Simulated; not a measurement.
An input (PBEsol-D3(BJ), PAW, 420 eV (no spin-orbit coupling)):

Input:
```yaml
crystal:
  lattice:
    - [3.4716584351, 0, 0]
    - [1.7358292175, 5.1224429701, 0]
    - [0, 0, 3.7505602605]
  atoms:
    - { symbol: P, position: [0.888654334, 0.222691332, 0.0563360496] }
    - { symbol: P, position: [0.111345666, 0.777308668, 0.9436639504] }
    - { symbol: P, position: [0.388654334, 0.222691332, 0.4436639504] }
    - { symbol: P, position: [0.611345666, 0.777308668, 0.5563360496] }
basis: { ecutwfc: 420, ecutrho_ratio: 4, xc_grid: 2, fft_grid_basis: typed }
kpoints: { mp_grid: { grid: [18, 18, 15] } }
hamiltonian:
  xc: pbesol
  dispersion: d3bj
  pseudopotentials: { kind: paw }
scf: { occupations: { method: fermi_dirac, width: 0.1 } }
relax: { f_tol: 0.005, max_steps: 50, cell: { stress_tol: 0.01, fix: [a, b, gamma] } }
output: { forces: true, stress: true }
checkpoint: { write: state.ck, write_every: 1000 }
```

Which symmetry and how many k-points will the program report, and about how many plane waves at Γ?

Space group Cmce (ITA 64) with 8 operations, k-points 728 of 4860, and 1289 plane waves at Γ.

And the final pressure?

-3.17 GPa (compression positive).

The cells carry an imposed strain or load. Whether these cells are dynamically stable was not tested. The cell was made from P in the black-P type structure (space group Cmce, No. 64; layered, stacked along the Cartesian y axis) by this change: biaxial strain +3.61 %, plane normal [001], relaxed out of plane. At this level the unstrained cell had itself collapsed on relaxation, its c axis going from 4.38 to 3.83 Å, into a metal with overlapping bands. Real black phosphorus is a semiconductor at ambient pressure, so the pressure here belongs to the collapsed form.
